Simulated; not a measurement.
**Pressure series in LaCoO3**

Start from LaCoO₃ in the cubic perovskite structure (space group Pm-3m, No. 221; a = 3.778 Å; ferromagnetic).

Cell and atoms are relaxed at each pressure.

The values are results of an electronic-structure code, PBEsol, PAW, cutoff 420 eV, spin-orbit coupling left out, not measurements.

Notes on the quantities. enthalpy: H = E + PV relative to the base's energy.

| variant | shortest interatomic distance | enthalpy |
|---|---|---|
| base | 3.570 bohr | – |
| pressure −2 GPa | 3.582 bohr | -0.14 eV/atom |
| pressure −1 GPa | 3.576 bohr | -0.07 eV/atom |
| pressure 0.3 GPa | 3.568 bohr | +0.02 eV/atom |
| pressure 0.7 GPa | 3.566 bohr | +0.05 eV/atom |
| pressure 1.5 GPa | 3.562 bohr | +0.10 eV/atom |
| pressure 3 GPa | 3.553 bohr | +0.20 eV/atom |
| pressure 5 GPa | 3.543 bohr | +0.33 eV/atom |
| pressure 7.5 GPa | 3.530 bohr | +0.50 eV/atom |
| pressure 10 GPa | 3.518 bohr | +0.66 eV/atom |

Load acts through the strain it causes; cell and atoms are relaxed under it. Whether these cells are dynamically stable was not tested. No other phases were tried under pressure. No Hubbard U is applied and the magnetic state is the run's own (LaCoO3 ferromagnetic); small cells can't hold the antiferromagnetic order that many such compounds have, so gaps and moments can be off. Many cubic perovskites are stable only at high temperature; tilts and polar distortions were not tested.
